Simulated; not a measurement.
Start of a relaxation of cubic SrTiO3 (1 1 0) on zinc-blende GaP (1 1 0) (film strained to the substrate, started from cuts of the bulks and a machine-learned relaxation; slabs Ga8P8 and Sr4Ti4O10, which can lie off the formulas), prepared with a machine-learned potential:

```
CELL_PARAMETERS angstrom
      3.89423     0.00000    -0.01492
      3.89423     5.50727    -0.00692
      2.16825     2.33383    26.93274
ATOMIC_POSITIONS crystal
  Ga 0.79068 0.96830 0.12007
  Ga 0.86783 0.44749 0.06320
  Ga 0.70008 0.90856 0.26489
  Ga 0.73599 0.43408 0.19507
  Ga 0.71652 0.84371 0.40798
  Ga 0.69410 0.37743 0.33831
  Ga 0.86104 0.73341 0.53691
  Ga 0.76344 0.31049 0.48229
  P  0.59382 0.23117 0.04394
  P  0.53710 0.72010 0.12327
  P  0.48873 0.18551 0.19224
  P  0.45075 0.65839 0.26596
  P  0.44491 0.12837 0.33729
  P  0.46730 0.59312 0.41134
  P  0.50676 0.06672 0.48061
  P  0.56913 0.51139 0.56164
  Sr 0.29785 0.25148 0.64197
  Ti 0.29639 0.75612 0.63965
  O  0.76670 0.78589 0.63751
  Sr 0.77804 0.72080 0.74591
  Ti 0.78051 0.21981 0.74297
  O  0.03072 0.99662 0.68751
  O  0.53441 0.49368 0.68728
  O  0.27773 0.22315 0.74213
  Sr 0.26774 0.18064 0.84499
  Ti 0.26676 0.68149 0.84773
  O  0.52749 0.44660 0.79637
  O  0.02668 0.94780 0.79504
  O  0.77059 0.67666 0.84920
  Sr 0.75030 0.64936 0.94653
  Ti 0.75140 0.14295 0.95199
  O  0.00870 0.91110 0.90214
  O  0.50065 0.41775 0.90653
  O  0.27316 0.11817 0.95411
```

These are PBE (plane waves to 420 eV, PAW) values and carry that method's errors. No spin–orbit coupling; the runs are not spin-polarised. Its k-point mesh 7×4×1, Fermi–Dirac width 0.05 eV.

Held fixed: cell quantities a, b, gamma; free forces relaxed under 0.04 eV/Å.

What does it relax into, and how much energy is released?

The energy falls by 1.042 eV, and the end has space group P1.

```
CELL_PARAMETERS angstrom
      3.89331    -0.00083    -0.08560
      3.89144     5.50473    -0.22303
      1.67763     1.62147    26.72262
ATOMIC_POSITIONS crystal
  Ga 0.86523 0.81952 0.11737
  Ga 0.82655 0.34382 0.04588
  Ga 0.84059 0.79656 0.26350
  Ga 0.84874 0.30692 0.19183
  Ga 0.82320 0.77452 0.40898
  Ga 0.83125 0.28586 0.33699
  Ga 0.84002 0.72008 0.54752
  Ga 0.81458 0.26310 0.48276
  P  0.61527 0.06788 0.04338
  P  0.61037 0.56961 0.12036
  P  0.59822 0.05762 0.19144
  P  0.58978 0.54682 0.26518
  P  0.58096 0.03607 0.33727
  P  0.57273 0.52452 0.41072
  P  0.56227 0.01543 0.48289
  P  0.57967 0.47700 0.55981
  Sr 0.23014 0.30237 0.64811
  Ti 0.22777 0.80689 0.64036
  O  0.69703 0.84330 0.62047
  Sr 0.71512 0.78836 0.75331
  Ti 0.71524 0.29017 0.74671
  O  0.96782 0.05418 0.68592
  O  0.46360 0.55787 0.68746
  O  0.21020 0.29651 0.74217
  Sr 0.19699 0.27463 0.85187
  Ti 0.19991 0.77441 0.85144
  O  0.46313 0.52909 0.79808
  O  0.96147 0.02994 0.79629
  O  0.70334 0.77389 0.84989
  Sr 0.68218 0.75974 0.95433
  Ti 0.67255 0.26016 0.95252
  O  0.96770 0.00652 0.90549
  O  0.42758 0.52637 0.90645
  O  0.19285 0.25860 0.94781
```
